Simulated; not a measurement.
A set of cells, compared by their band gap.

Cell A: BAs (zinc blende, F-43m), 2 atoms in the cell, k-point mesh 12×12×12 on the run's own vectors.
```
CELL_PARAMETERS angstrom
      0.00000     2.39181     2.39181
      2.39181     0.00000     2.39181
      2.39181     2.39181     0.00000
ATOMIC_POSITIONS crystal
  B  0.25000 0.25000 0.25000
  As 0.00000 0.00000 0.00000
```

Cell B: BAs (wurtzite, P6₃mc), 4 atoms in the cell; this is a cell from a database of computed structures that this text hasn't matched to a measured one, k-point mesh 12×12×6 on the run's own vectors.
```xyz
4
Lattice="3.3653 0.0000 0.0000 -1.6826 2.9144 0.0000 0.0000 0.0000 5.5757" Properties=species:S:1:pos:R:3 pbc="T T T"
B      0.0000     1.9429     2.0884
B      1.6826     0.9715     4.8763
As     0.0000     1.9429     0.0024
As     1.6826     0.9715     2.7903
```

Computed with an electronic-structure code (plane waves, PAW), the program's default PAW set, cutoff 500 eV. The structures are at rest with r2SCAN. Neutral cells; Fermi-Dirac smearing of at most 0.05 eV in the solids, energies taken to zero width. The runs are scalar-relativistic, without spin-orbit coupling. A dispersion term ran beside these levels; it doesn't touch the electrons. Gaps are highest filled to lowest empty Kohn-Sham level on the run's k-point mesh, states of defects and surfaces included; edges off the mesh make the true gap smaller, and under 0.08 eV counts as none.

Problem. What does r2SCAN give for the band gap of each cell (eV)?

Solution. 
```json
[
 {"system": "A", "r2SCAN": "1.38 (indirect)"},
 {"system": "B", "r2SCAN": "1.33 (indirect)"}
]
```

With r2SCAN the two cells have nearly the same gap, that of the wurtzite cell being slightly smaller.

The program is a code for electronic structure.
